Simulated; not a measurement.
Take IrO$_{2}$ in the rutile structure (space group P4_2/mnm, No. 136; a = 4.488 Å, c = 3.161 Å) as the base. Axes: x, y, z lie along a, b, c of the conventional cell.

Structures relaxed with r2SCAN/PAW, scalar-relativistic without spin-orbit coupling.

Base:

Simulated powder pattern, Cu Kα1, λ = 1.54056 Å (kinematic, ideal powder, no thermal factors, no anomalous dispersion; the 8 strongest lines at most, above 2 %, up to 2θ = 90°):

```
2θ (°)  I/Imax (%)    hkl
------  ----------  -----
28.10          100  (110)
34.68           98  (101)
40.15           29  (200)
54.08           70  (211)
65.75           17  (310)
65.97           19  (112)
69.45           19  (301)
83.38           17  (321)
```

After one change:

Simulated powder pattern, Cu Kα1, λ = 1.54056 Å (kinematic, ideal powder, no thermal factors, no anomalous dispersion; the 8 strongest lines at most, above 2 %, up to 2θ = 90°):

```csv
2θ (°),I/Imax (%)
27.78,100
28.30,96
34.16,49
34.34,49
34.57,48
34.98,47
39.87,29
40.27,28
```

Q: What was done to the base?
A) biaxial strain +0.27 %, plane normal [001], relaxed out of plane
B) strain tensor (xx, yy, zz, yz, xz, xy) = (−0.10, +0.26, −0.50, +0.96, +0.78, −0.92) %
C) strain tensor (xx, yy, zz, yz, xz, xy) = (−0.25, +0.69, +0.63, −0.38, −1.22, +0.92) %
D) strain tensor (xx, yy, zz, yz, xz, xy) = (+0.57, −0.59, −1.46, −0.62, −0.98, +0.79) %

A: C, strain tensor (xx, yy, zz, yz, xz, xy) = (−0.25, +0.69, +0.63, −0.38, −1.22, +0.92) %. Its volume per atom is 10.72 Å³ against 10.61 Å³, and its space group is P-1 (No. 2).

No phonon test of stability was made. No Hubbard U is applied, and correlation can decide whether such a compound is a metal. The final runs are not spin-polarised.
